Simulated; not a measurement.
**Response to strain in WC**

Take WC (space group P-6m2, No. 187; relaxed with 0.1 eV smearing) as the base.

```
WC
1.0
    2.89911     0.00000     0.00000
   -1.44955     2.51070     0.00000
    0.00000     0.00000     2.82680
W C
1 1
Direct
  0.00000   0.00000   0.00000
  0.33333   0.66667   0.50000
```

Cartesian axes are those of the cell as printed.

Strains are applied to the cell and any free atomic positions relax.

The values are results of PBEsol (PAW; 420 eV plane waves; no SOC), not measurements.

Candidates:
(a) uniaxial strain ε_zz = −2.00 %
(b) uniaxial strain ε_zz = +1.50 %
(c) uniaxial strain ε_zz = +0.50 %

Notes on the quantities. energy relative to the base: free energy F.

Task: Order them by energy relative to the base, lowest first.

Result: (c) uniaxial strain ε_zz = +0.50 % (+0.8 meV/atom), (b) uniaxial strain ε_zz = +1.50 % (+6.9 meV/atom), (a) uniaxial strain ε_zz = −2.00 % (+13 meV/atom)

No phonon test of stability was made. All final runs are without spin polarisation.
